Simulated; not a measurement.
## Pd: response to strain

The parent structure is Pd in the fcc (Cu type) structure (space group Fm-3m, No. 225; a = 3.945 Å; relaxed with 0.1 eV smearing). Axes: x, y, z lie along the cube axes.

Strains are applied to the cell and any free atomic positions relax; under biaxial strain the out-of-plane vector relaxes too.

Method: PBE, PAW, 420 eV (scalar-relativistic without spin-orbit coupling).

Notes on the quantities. pressure: mean of the normal stresses, compression positive; energy relative to the base: free energy F.

| change | volume per atom | pressure | energy relative to the base |
|---|---|---|---|
| base | 15.35 Å³ | 0.0 GPa | 0 meV/atom |
| biaxial strain +0.80 %, plane normal [001], relaxed out of plane | 15.42 Å³ | -0.6 GPa | +0.8 meV/atom |
| biaxial strain +0.90 %, plane normal [001], relaxed out of plane | 15.42 Å³ | -0.7 GPa | +1.0 meV/atom |
| biaxial strain +4.48 %, plane normal [001], relaxed out of plane | ___ | ___ | +18 meV/atom |
| biaxial strain −0.95 %, plane normal [110], relaxed out of plane | 15.22 Å³ | 1.5 GPa | +2.1 meV/atom |
| biaxial strain +3.51 %, plane normal [110], relaxed out of plane | 16.00 Å³ | -5.5 GPa | +29 meV/atom |
| biaxial strain +3.65 %, plane normal [110], relaxed out of plane | 16.03 Å³ | -5.7 GPa | +31 meV/atom |
| uniaxial strain ε_xx = −4.12 % | 14.72 Å³ | 7.9 GPa | +18 meV/atom |
| uniaxial strain ε_xx = −2.78 % | 14.93 Å³ | 5.1 GPa | +7.9 meV/atom |
| uniaxial strain ε_yy = −4.16 % | 14.72 Å³ | 8.0 GPa | +18 meV/atom |

### Question
What belongs in the blanks?

### Answer

- biaxial strain +4.48 %, plane normal [001], relaxed out of plane, volume per atom: 15.63 Å³
- biaxial strain +4.48 %, plane normal [001], relaxed out of plane, pressure: -2.4 GPa

A biaxial case was relaxed in a doubled cell and then solved in the primitive one. No phonon test of stability was made. All final runs are without spin polarisation. Pd lies near a magnetic instability that expansion can trigger; it was not tested.
